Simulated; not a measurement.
Start of a relaxation of rock-salt TaC (0 0 1) on rock-salt MgO (0 0 1) (film strained to the substrate, started from cuts of the bulks and a machine-learned relaxation; slabs Mg8O8 and C6Ta6, both stoichiometric), prepared with a machine-learned potential:

```yaml
crystal:
  lattice:
    - [3.00777, 0.00000, -0.00063]
    - [0.00000, 3.00777, -0.06656]
    - [-0.00631, 0.56146, 31.60607]
  atoms:
    - { symbol: Mg, position: [0.08904, 0.87406, 0.10845] }
    - { symbol: Mg, position: [0.60354, 0.37123, 0.03914] }
    - { symbol: Mg, position: [0.08284, 0.87286, 0.24323] }
    - { symbol: Mg, position: [0.58295, 0.37439, 0.17569] }
    - { symbol: Mg, position: [0.08240, 0.86898, 0.37834] }
    - { symbol: Mg, position: [0.58225, 0.37117, 0.31078] }
    - { symbol: Mg, position: [0.10491, 0.86351, 0.51493] }
    - { symbol: Mg, position: [0.58968, 0.36692, 0.44557] }
    - { symbol: O, position: [0.58965, 0.37396, 0.10874] }
    - { symbol: O, position: [0.10402, 0.87133, 0.04168] }
    - { symbol: O, position: [0.58276, 0.37274, 0.24321] }
    - { symbol: O, position: [0.08314, 0.87434, 0.17590] }
    - { symbol: O, position: [0.58261, 0.36895, 0.37812] }
    - { symbol: O, position: [0.08227, 0.87112, 0.31085] }
    - { symbol: O, position: [0.60540, 0.36361, 0.51235] }
    - { symbol: O, position: [0.09014, 0.86690, 0.44536] }
    - { symbol: C, position: [0.63249, 0.36018, 0.66409] }
    - { symbol: C, position: [0.12169, 0.85887, 0.58768] }
    - { symbol: C, position: [0.63598, 0.36000, 0.81449] }
    - { symbol: C, position: [0.13656, 0.86177, 0.73940] }
    - { symbol: C, position: [0.62214, 0.36781, 0.96627] }
    - { symbol: C, position: [0.13202, 0.86236, 0.88979] }
    - { symbol: Ta, position: [0.13259, 0.86043, 0.66450] }
    - { symbol: Ta, position: [0.62170, 0.35894, 0.59135] }
    - { symbol: Ta, position: [0.13615, 0.86011, 0.81471] }
    - { symbol: Ta, position: [0.63654, 0.36181, 0.73915] }
    - { symbol: Ta, position: [0.12213, 0.86772, 0.96255] }
    - { symbol: Ta, position: [0.63241, 0.36237, 0.88939] }
```

Level of theory: PBE (plane waves to 420 eV, PAW). Spin–orbit coupling is left out; the runs are not spin-polarised. Its k-point mesh 10×10×1, Fermi–Dirac width 0.05 eV.

Held fixed: cell quantities a, b, gamma; free forces relaxed under 0.04 eV/Å.

**Question.** What does it relax into, and how much energy is released?

**Answer.** The energy falls by 0.594 eV, and the atoms line up into an essentially tetragonal stack, with Ta over O and C over Mg at both interfaces. A tight symmetry search still gives P2_1, because of small shifts left over by the relaxation.

```yaml
crystal:
  lattice:
    - [3.00777, 0.00001, -0.00001]
    - [0.00000, 3.00790, -0.06007]
    - [0.00007, 0.61433, 30.91527]
  atoms:
    - { symbol: Mg, position: [0.10745, 0.86657, 0.10496] }
    - { symbol: Mg, position: [0.60716, 0.36666, 0.03595] }
    - { symbol: Mg, position: [0.10777, 0.86659, 0.24258] }
    - { symbol: Mg, position: [0.60765, 0.36657, 0.17377] }
    - { symbol: Mg, position: [0.10764, 0.86667, 0.38020] }
    - { symbol: Mg, position: [0.60776, 0.36662, 0.31139] }
    - { symbol: Mg, position: [0.10713, 0.86673, 0.51803] }
    - { symbol: Mg, position: [0.60745, 0.36673, 0.44901] }
    - { symbol: O, position: [0.60763, 0.36654, 0.10494] }
    - { symbol: O, position: [0.10733, 0.86660, 0.03604] }
    - { symbol: O, position: [0.60778, 0.36656, 0.24259] }
    - { symbol: O, position: [0.10775, 0.86653, 0.17378] }
    - { symbol: O, position: [0.60775, 0.36666, 0.38021] }
    - { symbol: O, position: [0.10779, 0.86660, 0.31140] }
    - { symbol: O, position: [0.60731, 0.36680, 0.51794] }
    - { symbol: O, position: [0.10760, 0.86672, 0.44905] }
    - { symbol: C, position: [0.60673, 0.36595, 0.66666] }
    - { symbol: C, position: [0.10697, 0.86632, 0.59136] }
    - { symbol: C, position: [0.60595, 0.36796, 0.81236] }
    - { symbol: C, position: [0.10577, 0.86618, 0.74162] }
    - { symbol: C, position: [0.60715, 0.36709, 0.96262] }
    - { symbol: C, position: [0.10697, 0.86767, 0.88731] }
    - { symbol: Ta, position: [0.10673, 0.86593, 0.66725] }
    - { symbol: Ta, position: [0.60695, 0.36629, 0.59698] }
    - { symbol: Ta, position: [0.10595, 0.86801, 0.81575] }
    - { symbol: Ta, position: [0.60577, 0.36613, 0.73823] }
    - { symbol: Ta, position: [0.10715, 0.86713, 0.95700] }
    - { symbol: Ta, position: [0.60697, 0.36769, 0.88673] }
```
